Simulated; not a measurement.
The parent structure is ZnSe in the zinc blende structure (space group F-43m, No. 216; a = 5.665 Å).

Computed with r2SCAN, without spin-orbit coupling.

Before the change:

| Quantity | Value |
|---|---|
| Gap between the host's bands | 1.87 eV |
| Gap character | direct at Γ |

The change: 0.227 electrons added to each cell, a density of 5.0×10^21 cm⁻³, with a uniform compensating background at fixed cell and a 300 K Fermi–Dirac width.

Task: Predict the new gap between the host's bands.

Result: The gap between the host's bands decreases by 0.09 eV to 1.78 eV.

Task: What does the calculation give for the Fermi level from band edge after the change?

Result: The Fermi level relative to the doped band's edge (positive inside the band; to 0.05 eV) is +1.70 eV.

Task: How does this affect the gap character?

Result: The gap character remains direct at Γ.

Charged cell with a jellium background: band edges are those of the host's band count, energies are not comparable with the neutral cell, and many-body gap narrowing is missing. No symmetry-breaking start was tried, so stability is untested.
